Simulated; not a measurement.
Step by step: energy of one form of ScAlN2 over another

This concerns the energy of one form of ScAlN2 over another. The value is E(A) − E(B), in meV per atom.

A: ScAlN2 (Pm), 32 atoms in the cell; this is a structure built by hand that this text hasn't matched to a measured one. Conventional cell: a = 8.549 Å, b = 4.378 Å, c = 8.635 Å, α = 90.00°, β = 90.02°, γ = 90.00°.

B: ScAlN2 (P1), 32 atoms in the cell; this is a structure built by hand that this text hasn't matched to a measured one. Conventional cell: a = 6.7676 Å, b = 6.7733 Å, c = 9.8797 Å, α = 89.96°, β = 89.88°, γ = 60.50°.

The program with PAW potentials; structures come from PBE relaxations, nuclei static, no net charge. The program runs with its PAW set soft_1. Other levels take these structures. The lattices are those relaxed with PBE, so at other levels the solids can be strained, which adds to the spread. Larger cells are relaxed from a start prepared with the learned potential CHGNet, on a coarser mesh till forces fall under 0.03 eV/Å, which some starts already meet. A dispersion term (D3(BJ), or D4 for r2SCAN) was computed beside these levels and is taken off wherever the name lacks it. Space groups of crystals are read within 0.01 Å.

Total energies of the cells in eV, at zero smearing width. They compare only within one column; the weights balance every element.

| cell | atoms | weight | PBE | LDA |
|---|---|---|---|---|
| A: ScAlN2 (Pm) | 32 | +1 | -27576.65532 | -26850.33352 |
| B: ScAlN2 (P1) | 32 | −1 | -27576.95442 | -26848.36416 |

PBE: (-27576.65532) − (-27576.95442) = 0.299 eV; dividing by 32 atoms gives 9 meV/atom.

LDA: (-26850.33352) − (-26848.36416) = -1.969 eV; dividing by 32 atoms gives -62 meV/atom.

What follows from the PBE value: Against the thermal energy at 300 K, k_BT = 25.9 meV, the difference of 9.3 meV per atom is 0.36 k_BT. To turn the order at 1000 K, where k_BT = 86.2 meV, the higher one would need 0.11 k_B per atom more entropy.
